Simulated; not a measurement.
## TiSi (model structure, started from the TiAs type, P6₃/mmc, No. 194, 8 atoms in the cell): enthalpy of formation by level of theory

No measured value is used here.

```json
[
 {"level (code)": "PBE", "value (eV/atom)": "-0.435"},
 {"level (code)": "PBEsol", "value (eV/atom)": "-0.483"},
 {"level (code)": "PBE-D3(BJ)", "value (eV/atom)": "-0.476"}
]
```

Each level is taken at its own relaxed cell. The program's density-functional and Hartree–Fock values are scalar-relativistic unless marked +SOC, with PAW data made under PBE.

A model structure was made by putting elements into a prototype or built by hand; it is no filed structure, need not be a known phase, and can be a saddle point held by its symmetry.

The program is an electronic-structure code.
